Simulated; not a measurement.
Start from KNbO₃ (space group P4mm, No. 99; a = 3.969 Å, c = 4.067 Å).

Perturbation: a hydrostatic pressure of 7.5 GPa.

Levels (PAW): PBEsol (420 eV, no SOC); r2SCAN (500 eV, no spin-orbit coupling); HSE06 (420 eV, scalar-relativistic without spin-orbit coupling).

One geometry, relaxed with PBEsol, under each level:

```csv
level,band gap,lowest conduction level above the VBM at special points,pressure
PBEsol,1.62 eV,Γ 1.62 eV; Z 1.75 eV; X 2.09 eV; R 4.50 eV,7.49 GPa
r2SCAN,2.07 eV,Γ 2.07 eV; Z 2.20 eV; X 2.52 eV; R 4.90 eV,9.39 GPa
HSE06,…,…,–
```

Q: Give the withheld HSE06 results.

A: 
- HSE06, band gap: 2.97 eV
- HSE06, lowest conduction level above the VBM at special points: Γ 2.97 eV; Z 3.11 eV; X 3.44 eV

Single points use the geometry relaxed with PBEsol. Their cutoffs differ, which shifts pressures a little. The hybrid gap comes from the SCF mesh plus the semilocal run's edge points and a few special points and is an upper bound. Load acts through the strain it causes; cell and atoms are relaxed under it. Stability against distortions was not tested. No other phases were tried under pressure. This is not the structure that KNbO3 has at room temperature and ambient pressure.
